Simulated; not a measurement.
Input:

End structure of a constructed model of the (111) surface of fcc Ag, a pseudomorphic layer of Cr in the other hollow (bottom of the slab: a bare face, its two planes held):

```
CELL_PARAMETERS angstrom
      2.93338     0.00000     0.00000
     -1.46669     2.54038     0.00000
      0.00000     0.00000    30.50000
ATOMIC_POSITIONS crystal
  Ag 0.33333 0.66667 0.26388
  Ag 0.66667 0.33333 0.34241
  Ag 0.00000 0.00000 0.42083
  Ag 0.33333 0.66667 0.49945
  Ag 0.66667 0.33333 0.57800
  Ag 0.00000 0.00000 0.65720
  Cr 0.66667 0.33333 0.73283
```

Set-up: 7 atoms, 14.4 Å thick at the start with caps and adatoms; mesh 15x15x1; 0.1 eV smearing; dipole correction on; 2 atoms held, the rest relaxed; symmetry of the start imposed; spin-polarised, ending with about 4.3 μB a cell; orders that need a larger cell were not tried, no spin-orbit, no U. In PBE it is, or lies within 0.01 eV a 1x1 cell of, the lowest of the 2 structures of its composition computed so far; subsurface sites and larger cells were not tried.

**Question.** What work function of the top face does PBE run with an electronic-structure code give?

**Answer.** 4.09 eV
